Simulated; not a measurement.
Response to strain in Fe

Consider Fe in the bcc (W type) structure (space group Im-3m, No. 229; a = 2.832 Å; ferromagnetic; relaxed with 0.1 eV smearing).

Strains are applied to the cell and any free atomic positions relax.

Level of theory: PBE, PAW, 420 eV (no spin-orbit coupling), earlier PAW set.

```
isotropic strain (%)  pressure (GPa)
--------------------  --------------
-0.67                            4.1
0                                0.0
0.74                            -4.0
0.92                               ?
1.17                            -6.1
```

Task: Fit P = P₀ − Bδ + Cδ² with δ = (1 + ε)³ − 1 to the rows shown and predict the withheld row.

Result: Least squares on the printed values gives P₀ = 0.0 GPa, B = 193 GPa, C = 594 GPa (largest residual 0.0 GPa); this predicts -4.9 GPa, and the run gives -4.9 GPa, in agreement.

The magnetic state is the one reached from the starting moments; the real material's order can differ, and small cells can't hold many antiferromagnetic ones. No phonon test of stability was made.
